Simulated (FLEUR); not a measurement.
Input and output of a self-consistent single point for AlCr2C (P6_3/mmc, 8 atoms in the cell) (FLEUR).

Level of theory: LDA (Perdew-Zunger), all-electron FLAPW (FLEUR), scalar-relativistic valence.

```
AlCr2C
1.0
    2.78272     0.00000     0.00000
   -1.39136     2.40991     0.00000
    0.00000     0.00000    12.41235
Al Cr C
2 4 2
Direct
  0.66667   0.33333   0.25000
  0.33333   0.66667   0.75000
  0.33333   0.66667   0.41494
  0.66667   0.33333   0.58506
  0.66667   0.33333   0.91494
  0.33333   0.66667   0.08506
  0.00000   0.00000   0.50000
  0.00000   0.00000   0.00000
```

Reference input (self-consistent single point, DFT, PBE, all-electron FLAPW (FLEUR), scalar-relativistic valence): Kmax = 4.7 1/bohr; GmaxXC = 14.1 1/bohr; xcFunctional = pbe; jspins = 1; l_soc = F; mode = hist; fermiSmearingEnergy = 0.00499791 Htr; mesh (inpgen div1-3) = 9 9 2; inpgen gamma flag = true; Gmax = 14.1 1/bohr; numbands = 0; maxIterBroyd = 25. This run's input differs from it in these lines:

```diff
@@ -20,2 +20,3 @@
 &comp jspins=1 /
+&exco xctyp='pz' /
 &kpt div1=9 div2=9 div3=2 gamma=t /
@@ -32,3 +33,3 @@
       <coreElectrons ctail="T" frcor="F" kcrel="0" coretail_lmax="0"/>
-      <xcFunctional name="pbe" relativisticCorrections="F"/>
+      <xcFunctional name="pz" relativisticCorrections="F"/>
       <magnetism jspins="1"/>
```

Output, abridged:

```
 Iteration:     1   Distance:      43.02166276 me/bohr^3
 Iteration:     2   Distance:      34.99008159 me/bohr^3
 Iteration:     3   Distance:      11.44471150 me/bohr^3
 Iteration:     4   Distance:      14.23108066 me/bohr^3
 Iteration:     5   Distance:       1.51945017 me/bohr^3
   [... 9 lines left out ...]
 Iteration:    15   Distance:       0.00017767 me/bohr^3
 Iteration:    16   Distance:       0.00004038 me/bohr^3
 Iteration:    17   Distance:       0.00001471 me/bohr^3
 Iteration:    18   Distance:       0.00000284 me/bohr^3
 Reset of history
 Run finished successfully
 Stop message:
   Structural relaxation: new displacements generated

[file out, last iteration]
             iter=     19
[...]
          total density-effective poten   -7.5195060867E+03
          total charge density-energy d   -2.3291256621E+02
 Updated energy parameters for spin:           1
[...]
 fermi energy and band-weighting factors:

[...]
FERMIE:
          first approx. to ef    (T=0)  :   0.452012 htr   (energy of the highest occ. eigenvalue)
          number of occ. states  (T=0)  :        848
          first approx. to seigv (T=0)  : -33.213911 htr
          sum of weights of occ. states :  35.012346
          sum of semicore charge        :   0.000000 e
FERHIS:  Fermi-Energy by histogram:
          bandgap                     :   0.000000 htr
   [... lines left out ...]
          charge neutrality (T=0)     :   0.024691    (zero if the highest occ. eigenvalue is "entirely" occupied)
     EF_NEWTON:  Adjust Fermi-Energy by Newton-Method.
 Direct bandgap for spin            1 :    5.2962967277308537E-003  Htr
 ---->    free energy=                     -4755.0618465723 htr
   [... lines left out ...]
 TOTAL FORCE FOR ATOM TYPE=  1  X= -2.629   Y=  1.518   Z=  5.864
                       FX_TOT= 0.000000 FY_TOT= 0.000000 FZ_TOT= 0.000000
 TOTAL FORCE FOR ATOM TYPE=  2  X=  2.629   Y= -1.518   Z=  9.733
                       FX_TOT= 0.000000 FY_TOT= 0.000000 FZ_TOT=-0.001306
 TOTAL FORCE FOR ATOM TYPE=  3  X=  0.000   Y=  0.000   Z= 11.728
                       FX_TOT= 0.000000 FY_TOT= 0.000000 FZ_TOT= 0.000000
```

The run converged in 18 iterations. FLEUR gives forces in its relaxation mode, with a further iteration, so its stop message speaks of a relaxation. 

The starting cell comes from a database of computed structures (which also holds hypothetical and non-ambient phases and stackings), without a prior relaxation at this level. Its lattice was rescaled by a random factor within 2.5 % of one. Spin polarisation is off. Values depend on the basis (sphere radii, cutoffs, local orbitals), which need not be converged. The log's line on a gap gives a spacing of levels on this mesh, which the program prints for metals too.

Cost on one core of a shared machine: roughly 3 min.
